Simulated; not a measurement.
## A computed series for Ga2O3: response to strain

Base system: Ga$_{2}$O$_{3}$ (space group C2/m, No. 12).

```yaml
crystal:
  lattice:
    - [6.22762, -1.54173, 0.00000]
    - [6.22762, 1.54173, 0.00000]
    - [-1.39233, 0.00000, 5.71032]
  atoms:
    - { symbol: Ga, position: [0.08991, 0.08991, 0.79470] }
    - { symbol: Ga, position: [0.91009, 0.91009, 0.20530] }
    - { symbol: Ga, position: [0.65850, 0.65850, 0.31416] }
    - { symbol: Ga, position: [0.34150, 0.34150, 0.68584] }
    - { symbol: O, position: [0.16349, 0.16349, 0.10919] }
    - { symbol: O, position: [0.83651, 0.83651, 0.89081] }
    - { symbol: O, position: [0.17371, 0.17371, 0.56436] }
    - { symbol: O, position: [0.82629, 0.82629, 0.43564] }
    - { symbol: O, position: [0.49603, 0.49603, 0.25671] }
    - { symbol: O, position: [0.50397, 0.50397, 0.74329] }
```

Cartesian axes are those of the cell as printed.

Strains are applied to the cell and any free atomic positions relax; under biaxial strain the out-of-plane vector relaxes too.

The values are results of PBE (plane waves to 420 eV, PAW, spin-orbit coupling left out), not measurements.

Notes on the quantities. in-plane stress: mean in-plane stress (compression positive).

```json
[
 {"variant": "base", "band gap": "2.01 eV", "shortest interatomic distance": "1.858 Å", "in-plane stress": "–", "width of the top valence band": "0.63 eV", "ratio −ε⊥/ε∥": "–"},
 {"variant": "biaxial strain −4.81 %, plane normal [001], relaxed out of plane", "band gap": "2.35 eV", "shortest interatomic distance": "1.835 Å", "in-plane stress": "+13.4 GPa", "width of the top valence band": "0.59 eV", "ratio −ε⊥/ε∥": "0.75"},
 {"variant": "biaxial strain −1.97 %, plane normal [001], relaxed out of plane", "band gap": "2.18 eV", "shortest interatomic distance": "___", "in-plane stress": "+6.2 GPa", "width of the top valence band": "0.66 eV", "ratio −ε⊥/ε∥": "0.64"},
 {"variant": "biaxial strain −1.11 %, plane normal [001], relaxed out of plane", "band gap": "2.11 eV", "shortest interatomic distance": "1.852 Å", "in-plane stress": "___", "width of the top valence band": "0.65 eV", "ratio −ε⊥/ε∥": "0.62"},
 {"variant": "biaxial strain +2.43 %, plane normal [001], relaxed out of plane", "band gap": "1.65 eV", "shortest interatomic distance": "1.862 Å", "in-plane stress": "-7.5 GPa", "width of the top valence band": "0.69 eV", "ratio −ε⊥/ε∥": "0.53"},
 {"variant": "biaxial strain +3.75 %, plane normal [001], relaxed out of plane", "band gap": "1.42 eV", "shortest interatomic distance": "1.863 Å", "in-plane stress": "-11.2 GPa", "width of the top valence band": "___", "ratio −ε⊥/ε∥": "0.51"},
 {"variant": "tensor shear ε_yz = +1.55 %", "band gap": "2.01 eV", "shortest interatomic distance": "1.859 Å", "in-plane stress": "–", "width of the top valence band": "–", "ratio −ε⊥/ε∥": "–"}
]
```

Q: Some entries are withheld; estimate them.

A: 
- biaxial strain −1.97 %, plane normal [001], relaxed out of plane, shortest interatomic distance: 1.846 Å
- biaxial strain −1.11 %, plane normal [001], relaxed out of plane, in-plane stress: +3.5 GPa
- biaxial strain +3.75 %, plane normal [001], relaxed out of plane, width of the top valence band: 0.72 eV

Whether these cells are dynamically stable was not tested.

The program is an electronic-structure code.
